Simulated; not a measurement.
**BeS, response to strain**

The parent structure is BeS in the zinc blende structure (space group F-43m, No. 216).

```
BeS
1.0
    0.00000     2.43784     2.43784
    2.43784     0.00000     2.43784
    2.43784     2.43784     0.00000
S Be
1 1
Cartesian
  3.65677   3.65677   3.65677
  0.00000   0.00000   0.00000
```

Cartesian axes are those of the cell as printed.

Strains are applied to the cell and any free atomic positions relax; under biaxial strain the out-of-plane vector relaxes too; under stress the whole cell relaxes.

Levels (PAW, earlier PAW set): PBE (420 eV, no SOC); r2SCAN (500 eV, spin-orbit coupling left out).

The base cell above is that of PBE; each level relaxes its own structures.

```tsv
case	shift of the gap caused by the change, PBE	shift of the gap caused by the change, r2SCAN
biaxial strain −4.70 %, plane normal [001], relaxed out of plane	-0.53 eV	-0.55 eV
biaxial strain +0.68 %, plane normal [001], relaxed out of plane	-0.08 eV	-0.09 eV
isotropic strain −0.90 %	-0.06 eV	-0.06 eV
uniaxial strain ε_xx = −1.09 %	-0.12 eV	-0.12 eV
uniaxial strain ε_yy = −5.85 %	-0.64 eV	-0.67 eV
uniaxial strain ε_yy = −2.55 %	-0.28 eV	-0.29 eV
uniaxial stress, 8 GPa tension along z	-0.26 eV	-0.26 eV
tensor shear ε_xy = −2.97 %	-0.34 eV	-0.36 eV
uniaxial stress, 3 GPa compression along x	-0.29 eV	-0.29 eV
uniaxial stress, 8 GPa compression along z	-0.81 eV	-0.80 eV
strain tensor (xx, yy, zz, yz, xz, xy) = (+1.17, +0.43, −0.15, +0.48, −0.84, −1.41) %	-0.12 eV	-0.13 eV
strain tensor (xx, yy, zz, yz, xz, xy) = (+0.53, +0.75, −0.02, +0.44, +2.28, +0.09) %	-0.19 eV	-0.20 eV
```

The two levels differ by at most about 0.03 eV. Near ties aside, they put the cases in the same order.

Stability under load was not tested beyond the relaxation.
